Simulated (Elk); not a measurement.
# Worked example: self-consistent single point of Te2Pt (P-3m1, 3 atoms in the cell) in Elk

Level of theory: Elk with PBE, all-electron FP-LAPW, Elk's shipped species files, default APW+lo basis.

This input was run:

```
tasks
  0

xctype
  20

rmtscf
  0.89

swidth
  0.00367493

maxscl
  100

avec
    7.6262516181   -0.0000002460    0.0000000000
   -3.8131255960    6.6045277599    0.0000000000
    0.0000000000    0.0000000000   10.3237627914

atoms
  2
  'Te.in'
  2
  0.6666666667  0.3333333333  0.7508600000    0.0 0.0 0.0
  0.3333333333  0.6666666667  0.2491400000    0.0 0.0 0.0
  'Pt.in'
  1
  0.0000000000  0.0000000000  0.0000000000    0.0 0.0 0.0

ngridk
  9 9 6
```

The program printed (abridged):

```
│ Elk code version 10.2.4 │

All units are atomic (Hartree, Bohr, etc.)

│ Ground-state run starting from atomic densities │

Lattice vectors :
   7.626251618     -0.2460000000E-06   0.000000000
  -3.813125596       6.604527760       0.000000000
   0.000000000       0.000000000       10.32376279

Unit cell volume      :    519.9851119
Brillouin zone volume :   0.4770332991

Muffin-tin inner radius fraction :   0.1000000000E-01

Nuclei treated as point charges

Species :    1 (Te)
 parameters loaded from : Te.in
 name : tellurium
 nuclear charge    :   -52.00000000
 electronic charge :    52.00000000
 atomic mass :    232600.5707
 muffin-tin radius :    2.314000000
 number of radial points in muffin-tin :    597
 atomic positions (lattice), magnetic fields (Cartesian) :
   1 :  -0.33333333  0.33333333 -0.24914000    0.00000000  0.00000000  0.00000000
   2 :   0.33333333 -0.33333333  0.24914000    0.00000000  0.00000000  0.00000000

Species :    2 (Pt)
 parameters loaded from : Pt.in
 name : platinum
 nuclear charge    :   -78.00000000
 electronic charge :    78.00000000
 atomic mass :    355605.4398
 muffin-tin radius :    2.492000000
 number of radial points in muffin-tin :    697
 atomic positions (lattice), magnetic fields (Cartesian) :
   1 :   0.00000000  0.00000000  0.00000000    0.00000000  0.00000000  0.00000000

Total number of atoms per unit cell :    3

Spin treatment :
 spin-unpolarised

Number of Bravais lattice symmetries :   24
Number of crystal symmetries         :   12
Crystal has inversion symmetry
Real symmetric eigensolver will be used

k-point grid :      9     9     6
k-point offset :    0.000000000       0.000000000       0.000000000
k-point set is reduced with full crystal symmetry group
Total number of k-points :       62

Muffin-tin radius times maximum |G+k| :    7.000000000
 using average radius
Maximum |G+k| for APW functions       :    2.949438202
Maximum (1/2)|G+k|²                   :    4.349592854
Maximum |G| for potential and density :    12.00000000
 potential will be trimmed for |G| > 2 gkmax
Constant for pseudocharge density :    7
Radial integration step length :    4

G-vector grid sizes :     30    30    40
Number of G-vectors :    15201

Maximum angular momentum used for
 APW functions                      :    8
 outer part of muffin-tin           :    6
 inner part of muffin-tin           :    1

Total nuclear charge    :   -182.0000000
Total core charge       :    120.0000000
Total valence charge    :    62.00000000
Total excess charge     :    0.000000000
Total electronic charge :    182.0000000

Effective Wigner radius, rₛ :   0.8802586552

Number of empty states         :   12
Total number of valence states :   43
Total number of core states    :  120

Total number of local-orbitals :   61

Exchange-correlation functional :     20     0     0
 Perdew-Burke-Ernzerhof, Phys. Rev. Lett. 77, 3865 (1996)
 gradient requirement :    1
 generalised gradient approximation (GGA)

Smearing type :    3
 Fermi-Dirac
Smearing width :   0.3674930000E-02
Effective electronic temperature (K) :    1160.451112

Mixing type :    3
 Broyden mixing, J. Phys. A: Math. Gen. 17, L317 (1984)

Kohn-Sham potential initialised from atomic data

│ Self-consistent loop started │
│ Loop number : 1 │
 total energy                :     -32033.1372241
│ Loop number : 2 │
 total energy                :     -32034.1277204
RMS change in Kohn-Sham potential (target) :   0.2420737648     (  0.1000000000E-05)
Absolute change in total energy (target)   :   0.9904962500     (  0.1000000000E-03)
│ Loop number : 3 │
 total energy                :     -32035.0569149
RMS change in Kohn-Sham potential (target) :   0.2268241541     (  0.1000000000E-05)
Absolute change in total energy (target)   :    1.176818544     (  0.1000000000E-03)
│ Loop number : 4 │
 total energy                :     -32037.5952562
RMS change in Kohn-Sham potential (target) :   0.1668255865     (  0.1000000000E-05)
Absolute change in total energy (target)   :    2.832545936     (  0.1000000000E-03)
│ Loop number : 5 │
 total energy                :     -32038.5241218
RMS change in Kohn-Sham potential (target) :   0.9064790335E-01 (  0.1000000000E-05)
Absolute change in total energy (target)   :    1.637002091     (  0.1000000000E-03)
│ Loop number : 6 │
 total energy                :     -32040.3008074
RMS change in Kohn-Sham potential (target) :   0.2520396243E-01 (  0.1000000000E-05)
Absolute change in total energy (target)   :    2.185936159     (  0.1000000000E-03)
│ Loop number : 7 │
 total energy                :     -32040.9456372
RMS change in Kohn-Sham potential (target) :   0.3444259770E-03 (  0.1000000000E-05)
Absolute change in total energy (target)   :    1.191313827     (  0.1000000000E-03)
│ Loop number : 8 │
 total energy                :     -32040.9118184
RMS change in Kohn-Sham potential (target) :   0.1777547265E-03 (  0.1000000000E-05)
Absolute change in total energy (target)   :   0.2640096493     (  0.1000000000E-03)
│ Loop number : 9 │
 total energy                :     -32040.8634072
RMS change in Kohn-Sham potential (target) :   0.1140718167E-03 (  0.1000000000E-05)
Absolute change in total energy (target)   :   0.1759121175E-01 (  0.1000000000E-03)
│ Loop number : 10 │
 total energy                :     -32040.8700263
RMS change in Kohn-Sham potential (target) :   0.2534831124E-04 (  0.1000000000E-05)
Absolute change in total energy (target)   :   0.1101690667E-01 (  0.1000000000E-03)
│ Loop number : 11 │
 total energy                :     -32040.8660658
RMS change in Kohn-Sham potential (target) :   0.1228262534E-04 (  0.1000000000E-05)
Absolute change in total energy (target)   :   0.1206236258E-02 (  0.1000000000E-03)
│ Loop number : 12 │
 total energy                :     -32040.8644793
RMS change in Kohn-Sham potential (target) :   0.1081187244E-05 (  0.1000000000E-05)
Absolute change in total energy (target)   :   0.1888048700E-02 (  0.1000000000E-03)
│ Loop number : 13 │
 total energy                :     -32040.8642735
RMS change in Kohn-Sham potential (target) :   0.1531986556E-05 (  0.1000000000E-05)
Absolute change in total energy (target)   :   0.6778580864E-03 (  0.1000000000E-03)
│ Loop number : 14 │
 total energy                :     -32040.8643218
RMS change in Kohn-Sham potential (target) :   0.7193648916E-06 (  0.1000000000E-05)
Absolute change in total energy (target)   :   0.1211583622E-03 (  0.1000000000E-03)
│ Loop number : 15 │
 total energy                :     -32040.8644192
RMS change in Kohn-Sham potential (target) :   0.4541160119E-06 (  0.1000000000E-05)
Absolute change in total energy (target)   :   0.6715006384E-04 (  0.1000000000E-03)
Convergence targets achieved

│ Loop number : 16 │

Energies :
 Fermi                       :     0.291543950508
 sum of eigenvalues          :     -19591.4522628
 electron kinetic            :      35484.8287810
 core electron kinetic       :      34325.5744109
 Coulomb                     :     -66815.6854682
 Coulomb potential           :     -54148.6320725
 nuclear-nuclear             :     -2280.02589074
 electron-nuclear            :     -74922.6870825
 Hartree                     :      10387.0275050
 Madelung                    :     -39741.3694320
 xc potential                :     -927.648971285
 exchange                    :     -699.638487039
 correlation                 :     -10.3678178624
 electron entropic           :    -0.141552470002E-02
 total energy                :     -32040.8644077

Density of states at Fermi energy :    32.12174427
 (states/Hartree/unit cell)

Estimated indirect band gap :   0.7878407037E-03
 from k-point     11 to k-point     33
Estimated direct band gap   :   0.1182311094E-01
 at k-point     38

Charges :
 core                        :    120.0000000
 valence                     :    62.00000000
 interstitial                :    7.432485824
 muffin-tins (core leakage)
  species :    1 (Te)
   atom    1                 :    49.02085119     (  0.1973121514E-02)
   atom    2                 :    49.02085119     (  0.1973121514E-02)
  species :    2 (Pt)
   atom    1                 :    76.52581180     (  0.7906227204E-03)
 total in muffin-tins        :    174.5675142
 total calculated charge     :    181.9883779
 total charge                :    182.0000000
 error                       :   0.1162205702E-01

│ Self-consistent loop stopped │
```

The run converged in 16 iterations. The count includes the last loop, which Elk runs after its targets are met.

The starting cell comes from a database of computed structures (which also holds hypothetical and non-ambient phases and stackings), without a prior relaxation at this level. Its lattice was rescaled by a random factor within 2.5 % of one. Spin-orbit coupling is off. Spin polarisation is off. Values depend on the basis (sphere radii, cutoffs, local orbitals), which need not be converged. The log's line on a gap gives a spacing of levels on this mesh, which the program prints for metals too.
